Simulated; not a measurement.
Start from MoTe$_{2}$ in the 2H-MoS2 type structure (space group P6_3/mmc, No. 194; a = 3.4340 Å, c = 13.3303 Å; layered, stacked along the Cartesian z axis).

Levels (PAW): PBEsol-D3(BJ) (420 eV, scalar-relativistic without spin-orbit coupling); HSE06 (420 eV, scalar-relativistic without spin-orbit coupling).

The geometry is relaxed with PBEsol-D3(BJ).

| Property | Result |
|---|---|
| PBEsol-D3(BJ) lowest conduction level above the VBM at special points | K 0.54 eV; H 0.94 eV; M 1.21 eV; Γ 2.84 eV |

With HSE06 at the same geometry, the lowest conduction level above the VBM at special points goes from K 0.54 eV; H 0.94 eV; M 1.21 eV; Γ 2.84 eV to K 1.03 eV; H 1.49 eV; M 1.77 eV; Γ 3.51 eV.

Single points use the geometry relaxed with PBEsol-D3(BJ). The hybrid gap comes from the SCF mesh plus the semilocal run's edge points and a few special points and is an upper bound. The levels and masses belong to the bands next to the band gap. No phonon test of stability was made. The program warned that a D3 coordination switch lies within reach, so dispersion energies are less smooth here.
